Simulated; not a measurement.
Starting structure for Si on the 1x1 (111) surface of fcc Al, one in a 1x1 cell, started at the site 'hollow Al-Al-Al over Al at depth 2.3 Å'.

```
CELL_PARAMETERS angstrom
      2.85810     0.00000     0.00000
     -1.42905     2.47518     0.00000
      0.00000     0.00000    26.50000
ATOMIC_POSITIONS crystal
  Al 0.33333 0.66667 0.36842
  Al 0.66667 0.33333 0.45674
  Al 0.00000 0.00000 0.54326
  Al 0.33333 0.66667 0.63158
  Si 0.00000 0.00000 0.69649
```

The numbers are results of PBE (plane waves to 420 eV, PAW), not measurements.

Slab: 5 atoms, 7.0 Å thick at the start under the adsorbate (thin: gaps and levels are the slab's own); k 12x12x1, smearing 0.1 eV, dipole-corrected; 2 atoms held, the rest relaxed; start symmetry kept, larger cells not searched; spin-polarised, no spin-orbit, no U, no dispersion correction. Held atoms (counted from 1): 1, 2.

Q: Which atoms move most when this structure relaxes, how far, and what energy is gained?

A: the energy falls by 0.54 eV. The run ends with a moment of 0.0 μB a cell. At the end it is bonded to 3 Al. In PBE this state lies 0.06 eV over the lowest of the starts that converged ('bridge Al-Al (span 2.9 Å)'). Moves over a fifth of the largest (Å, atoms counted from 1):

```tsv
atom	Δx	Δy	Δz
Si5	0.00	0.00	0.57
```

Path of the relaxation:

| step | E − E_final (eV) | largest force component (eV/Å) |
|---|---|---|
| 1 | 0.544 | 2.720 |
| 2 | 0.206 | 1.465 |
| 3 | 0.020 | 0.323 |
| 4 | 0.001 | 0.089 |
| 5 | 0.000 | 0.010 |
